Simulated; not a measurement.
A periodic model of liquid or glassy (it is in mid-quench) silicon oxynitride (Si₃₀O₁₂N₃₂): The frame is taken from the quench, at a set temperature of 2392 K (mean kinetic temperature of the ramp that ends there 2564 K), run with the CHGNet potential and a short-range wall. O and N atoms were pushed apart under 1.9 Å during the dynamics, to hinder bonds among them. The volume is set by the preparation, not predicted. It is a model cell: composition and starting density were chosen by hand, and all elements were melted together. Levels lie close to the Fermi energy in this frame, and no moments were tried. The stretch lasted under a few ps.

```
CELL_PARAMETERS angstrom
     10.02885     0.00000     0.00000
      0.00000    10.02885     0.00000
      0.00000     0.00000    10.02885
ATOMIC_POSITIONS crystal
  Si 0.28557 0.69770 0.85532
  Si 0.55282 0.06803 0.14036
  Si 0.69539 0.86729 0.60711
  Si 0.45345 0.01609 0.45327
  Si 0.64865 0.17024 0.58318
  Si 0.53263 0.69323 0.17130
  Si 0.79549 0.69152 0.70391
  Si 0.91899 0.16176 0.80065
  Si 0.99287 0.39668 0.55795
  Si 0.04062 0.61433 0.79934
  Si 0.85004 0.73428 0.16214
  Si 0.10181 0.20948 0.18800
  Si 0.01516 0.90093 0.75904
  Si 0.77492 0.38377 0.76560
  Si 0.36264 0.18679 0.32638
  Si 0.93483 0.45593 0.28665
  Si 0.84767 0.99829 0.14551
  Si 0.19469 0.18243 0.89533
  Si 0.65373 0.48463 0.13429
  Si 0.15708 0.29370 0.41819
  Si 0.30658 0.94667 0.70752
  Si 0.77203 0.21247 0.03819
  Si 0.44765 0.74998 0.46750
  Si 0.73678 0.35899 0.39686
  Si 0.55608 0.45249 0.61351
  Si 0.44702 0.49495 0.32550
  Si 0.49589 0.33505 0.03378
  Si 0.51371 0.84028 0.95179
  Si 0.27566 0.52694 0.59614
  Si 0.42541 0.29212 0.76883
  O  0.37442 0.35243 0.92137
  O  0.66981 0.81397 0.78015
  O  0.82440 0.23500 0.65784
  O  0.79647 0.75647 0.54687
  O  0.82096 0.89383 0.26714
  O  0.95487 0.60107 0.21739
  O  0.89722 0.85091 0.03497
  O  0.13035 0.70776 0.93281
  O  0.76627 0.22194 0.44069
  O  0.31968 0.84466 0.45805
  O  0.19971 0.22724 0.04394
  O  0.68040 0.02428 0.64491
  N  0.90708 0.41201 0.43540
  N  0.84633 0.29431 0.90954
  N  0.08203 0.11590 0.81042
  N  0.77922 0.43759 0.22149
  N  0.73301 0.10063 0.14773
  N  0.93893 0.74906 0.78498
  N  0.65791 0.36203 0.00546
  N  0.38438 0.84658 0.84452
  N  0.46623 0.66524 0.00279
  N  0.30771 0.14940 0.77065
  N  0.06685 0.34740 0.27318
  N  0.48614 0.16003 0.52550
  N  0.44637 0.22207 0.14786
  N  0.56373 0.87986 0.49870
  N  0.16136 0.88493 0.70449
  N  0.59284 0.27203 0.71115
  N  0.38099 0.39706 0.64902
  N  0.14674 0.46492 0.47766
  N  0.69781 0.66925 0.18178
  N  0.19673 0.61861 0.72370
  N  0.62147 0.45667 0.44478
  N  0.87894 0.99440 0.75637
  N  0.48538 0.47759 0.15441
  N  0.34160 0.36664 0.36435
  N  0.40783 0.60898 0.56689
  N  0.66771 0.51627 0.74093
  N  0.46543 0.03769 0.29841
  N  0.94029 0.13924 0.11721
  N  0.19659 0.15326 0.30493
  N  0.92886 0.47258 0.73334
  N  0.42849 0.65950 0.30297
  N  0.57473 0.90316 0.07873
```

Level of theory: PBE, scalar-relativistic without spin-orbit coupling (plane waves to 420 eV, PAW). Sampling: the zone centre alone; Fermi-Dirac width 0.1 eV; no spin polarisation. One k-point is coarse where levels lie close to the Fermi energy, as here: forces can move by some tenths of an eV/Å on a denser mesh.

Question: What static pressure (without the ions' kinetic part) does the frame have on this sampling and cutoff?

Answer: 2.44 GPa

Question: What forces act on the atoms?

Answer: 
```
atom      Fx     Fy     Fz
----  ------  -----  -----
Si1    -1.19   0.79   2.02
Si2    -1.61  -0.49   3.60
Si3    -4.12   4.00   0.94
Si4     2.06  -6.43   3.57
Si5     1.41   0.23   0.03
Si6    -2.72   0.55  -3.17
Si7    -1.10  -2.09   3.24
Si8    -1.04  -1.43  -1.63
Si9     4.67   1.32   7.26
Si10    1.14   0.37   0.40
Si11    1.95   2.85   1.46
Si12   -3.75   0.11  -5.45
Si13   -2.70   0.91   1.10
Si14   -0.13  -2.18   0.91
Si15    2.92   3.40  -4.37
Si16    1.66   1.46  -5.05
Si17    6.87  -6.93  -0.19
Si18    2.99   0.03  -0.47
Si19    1.59   0.81  -1.15
Si20    1.45   3.47  -2.69
Si21    1.58   2.30   1.82
Si22    3.40   5.71  -0.34
Si23   -0.96  -1.96  -0.36
Si24    2.78   5.83  -4.68
Si25   -2.43   1.08  -0.21
Si26    0.20  -2.85   0.89
Si27   -3.57   1.47   2.50
Si28   -1.71  -6.34  -3.90
Si29   -2.78  -2.61   0.78
Si30   -1.71  -2.46  -1.26
O31     2.26   0.01  -1.37
O32     1.36  -1.86  -3.38
O33     1.86   2.28   2.31
O34     0.16  -0.91   1.58
O35     1.09  -2.30  -0.34
O36     0.02   4.15  -1.21
O37    -1.27  -0.34   2.93
O38     1.45  -1.67  -0.16
O39    -2.81  -8.25   2.35
O40    -0.78   3.71   0.88
O41    -1.31  -0.03   2.42
O42     0.68   0.85  -0.50
N43    -7.79   1.32  -0.23
N44     2.01  -3.06  -3.42
N45    -4.92   0.30  -0.89
N46     1.09  -5.17   3.87
N47   -12.22   3.22  -0.03
N48    -1.23  -2.97  -1.42
N49    -1.21  -0.66   1.02
N50    -1.74   1.08  -2.92
N51     0.35   3.65  -1.03
N52     3.24  -0.42   0.66
N53    -0.73   0.59  -1.71
N54    -1.78  -0.41  -1.16
N55     2.15  -3.00  -0.88
N56    -0.78  -2.53  -0.18
N57     0.73  -0.64  -1.25
N58     0.89   2.51   1.51
N59     0.75   0.15   0.27
N60    -0.28   0.58   4.98
N61    -1.68  -1.94  -1.69
N62     0.95  -2.12  -0.37
N63    -5.12   1.75   2.02
N64     0.40   1.95   1.12
N65     1.31  -0.89   0.97
N66    -0.25  -3.25  -0.24
N67     5.92   4.09  -2.63
N68     1.11   1.95  -1.95
N69    -0.20   0.88  -3.79
N70     4.07   0.78   0.22
N71     2.64  -2.40   4.15
N72     2.72   1.38  -1.60
N73     1.41   3.28   2.14
N74     0.33   3.47   3.35
```
(forces in eV/Å)
